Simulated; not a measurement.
# CsSnI3: pressure series

Consider CsSnI₃ in the cubic perovskite structure (space group Pm-3m, No. 221; a = 6.131 Å).

Cell and atoms are relaxed at each pressure.

Level of theory: PBEsol/PAW, spin-orbit coupling left out.

```tsv
pressure (GPa)	volume per atom (Å³/atom)
-2	54.205
-1	?
0	46.081
0.3	45.340
0.7	44.455
3	40.726
5	38.476
7.5	36.373
10	34.722
```

Fit the third-order Birch–Murnaghan form P(V) = (3B₀/2)[(V₀/V)^(7/3) − (V₀/V)^(5/3)]·[1 + (3/4)(B₀′ − 4)((V₀/V)^(2/3) − 1)] (squares taken in P) to the rows shown and predict the withheld row.

Least squares on the printed values gives V₀ = 46.088 Å³/atom, B₀ = 18.1 GPa, B₀′ = 4.7; this predicts 49.150 Å³/atom, and the run gives 49.142 Å³/atom, 0.008 lower.

Load acts through the strain it causes; cell and atoms are relaxed under it. Stability against distortions was not tested. Competing high-pressure phases were not computed. The final runs are not spin-polarised. Many cubic perovskites are stable only at high temperature; tilts and polar distortions were not tested.
